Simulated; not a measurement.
Al2Au, thickness series

Base system: Al$_{2}$Au (space group Fm-3m, No. 225; a = 6.060 Å). Axes: x, y, z lie along the cube axes.

Free-standing slabs (3 atom(s) a layer) normal to [111] with 15 Å of vacuum; in-plane cell held at bulk.

Calculations: DFT with PBE, PAW potentials and a 420 eV plane-wave cutoff, no spin-orbit coupling.

Notes on the quantities. excess energy per area of both faces: slab less bulk energy over the cell's area: twice a surface energy; uncertain by up to 0.2 J/m².

| case | thickness between the outermost nuclei | excess energy per area of both faces | change of the spacing d12 from its bulk value of 0.875 Å | change of the spacing d23 from its bulk value of 0.875 Å | shortest interatomic distance |
|---|---|---|---|---|---|
| base | – | – | – | – | 2.624 Å |
| 1 layer | 1.14 Å | – | -34.7 % | – | 2.539 Å |
| 2 layers | 4.98 Å | 2.0 J/m² | -18.9 % | +2.4 % | 2.574 Å |
| 3 layers | 8.34 Å | 2.1 J/m² | -21.4 % | -4.6 % | 2.568 Å |
| 4 layers | 11.85 Å | 2.1 J/m² | -21.3 % | -3.2 % | 2.568 Å |
| 5 layers | 15.50 Å | 2.1 J/m² | -17.6 % | +1.1 % | 2.577 Å |
| 6 layers | 18.94 Å | 2.1 J/m² | -18.7 % | -0.5 % | 2.574 Å |

Slab and bulk use different k-meshes, which limits the precision of the excess energy. Stability against distortions was not tested.
